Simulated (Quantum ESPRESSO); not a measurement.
Checking a run of Quantum ESPRESSO on the (001) slab of AlN (cut from a parent of space group no. 186; 8 atoms in the cell). The aim is a self-consistent single point with DFT, PBE, plane waves, PseudoDojo standard norm-conserving (PBE) pseudopotentials.

Cell that was meant: a = 3.1552 Å, b = 3.1552 Å, c = 24.1203 Å, α = 90.00°, β = 90.00°, γ = 120.00°.

Part of the input:

```fortran
N     0.5000000000    0.2886751346    4.9206003879
N     0.0000000000    0.5773502692    4.1255633427
K_POINTS automatic
1 1 1  0 0 0
```

The program printed (abridged):

```
     Presently no symmetry can be used with electric field
     G-vector sticks info
     --------------------
   [... lines left out ...]

     Dense  grid:   148833 G-vectors     FFT dimensions: (  36,  36, 270)

     Initial potential from superposition of free atoms

     starting charge      31.9902, renormalised to      32.0000

     negative rho (up, down):  2.251E-05 0.000E+00

     Adding external electric field

     Computed dipole along edir(3) :
        Dipole                0.0069 Ry au,          0.0174 Debye
        Dipole field          0.0001 Ry au,

        Potential amp.       -0.0053 Ry
        Total length         43.3017 bohr
     Self-consistent Calculation

     iteration #  1     ecut=    85.00 Ry     beta= 0.40

     negative rho (up, down):  1.161E-08 0.000E+00

     Adding external electric field

     Computed dipole along edir(3) :
        Dipole                0.0355 Ry au,          0.0901 Debye
        Dipole field          0.0003 Ry au,

        Potential amp.       -0.0275 Ry
        Total length         43.3017 bohr

     total energy              =    -100.72257363 Ry
     estimated scf accuracy    <       7.49639124 Ry

     iteration #  2     ecut=    85.00 Ry     beta= 0.40

   [... lines left out ...]
        Dipole field          0.0016 Ry au,

        Potential amp.       -0.1357 Ry
        Total length         43.3017 bohr

     total energy              =    -100.69461915 Ry
     estimated scf accuracy    <          3.5E-09 Ry

     iteration # 32     ecut=    85.00 Ry     beta= 0.40

     Adding external electric field

     Computed dipole along edir(3) :
        Dipole                0.1750 Ry au,          0.4448 Debye
        Dipole field          0.0016 Ry au,

        Potential amp.       -0.1357 Ry
        Total length         43.3017 bohr
     End of self-consistent calculation

     the Fermi energy is    -0.1441 ev

!    total energy              =    -100.69461915 Ry
     estimated scf accuracy    <          3.1E-11 Ry
     smearing contrib. (-TS)   =      -0.02567144 Ry
     internal energy E=F+TS    =    -100.66894771 Ry

     electric field correction =       0.00027418 Ry

     convergence has been achieved in  32 iterations

     Forces acting on atoms (cartesian axes, Ry/au):

     atom    1 type  1   force =    -0.00000002    0.00000000   -0.15758251
     atom    2 type  1   force =     0.00000000   -0.00000003   -0.11890169
     atom    3 type  1   force =    -0.00000002    0.00000000   -0.10685430
     atom    4 type  1   force =     0.00000003   -0.00000001   -0.03074132
     atom    5 type  2   force =     0.00000004   -0.00000003    0.11651303
     atom    6 type  2   force =    -0.00000005    0.00000008    0.10714335
     atom    7 type  2   force =    -0.00000003   -0.00000003    0.08422296
     atom    8 type  2   force =     0.00000006    0.00000001    0.10620048

     Total force =     0.307831     Total SCF correction =     0.000005

   JOB DONE.
```

### Question
Is anything amiss in this input, and did it matter?

### Answer
The run is not sound. The fault is a single k-point for a small metallic cell. One k-point cannot sample the Fermi surface of a small cell. To fix it, use a converged k-point mesh. The run converged in 32 iterations without an error; against the sound input the free energy goes up by 2.34 eV/atom and the largest force goes from 2.412 to 4.052 eV/Å.

The sound input it was made from differs as follows (other fixes are possible):
```diff
-1 1 1  0 0 0
+6 6 1  0 0 0
```

With that input, the run converged in 33 iterations: free energy E − TS -1388.7652 eV; Fermi level (on the code's own zero) 0.10 eV; largest force (vector length) 2.412 eV/Å (DFT, PBE, plane waves, PseudoDojo standard norm-conserving (PBE) pseudopotentials).

On the sound input: the starting cell comes from a database of computed structures (which also holds hypothetical and non-ambient phases and stackings), without a prior relaxation at this level. The slab is cut from that crystal, and its faces are unrelaxed. Its lattice was rescaled in the plane by a random factor within 2.5 % of one. Spin polarisation is off, though cut faces can carry moments; the slab shows no gap. Forces in this geometry exceed 1 eV/Å. Without a gap this mesh is coarse (it stands for a supercell whose shortest in-plane vector is 19 Å).
